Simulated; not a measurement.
## Cu interstitial in CuAl2 (I4/mcm)

Computed with PBE, PAW (plane waves to 420 eV). Cell and caveats: 48-site cell; 4×4×4 shifted k-points; start: void with 4Al nearest, no. 1; no Hubbard U; finite-size errors of tenths of an eV; the relaxation kept the symmetry of the starting site; relaxed from one start, so a lower configuration may exist; flagged in the runs: a host that isn't quite at rest in this cell.

Neighbours after relaxation, in Å: of the Cu atom: Al 2.30, Al 2.31, Al 2.31.

Formation energies E_f are those of the neutral cell. Chemical conditions: Al-rich (Δμ(Cu) = -0.48 eV; only phases computed here count, gases as isolated molecules at 0 K); Cu-rich (Δμ(Cu) = -0.39 eV, bounded by AlCu (P-1); only phases computed here count, gases as isolated molecules at 0 K). Reference phases: Cu: fcc Cu.

The name describes the start; the neighbours show where the added atom ended.

| charge | moment (μB) | largest move off a lattice site (Å) | E_f, Al-rich (eV) | E_f, Cu-rich (eV) |
|---|---|---|---|---|
| 0 | not spin-polarised | 0.65 | 1.34 | 1.25 |

Flagged in the runs: a host that isn't quite at rest in this cell.
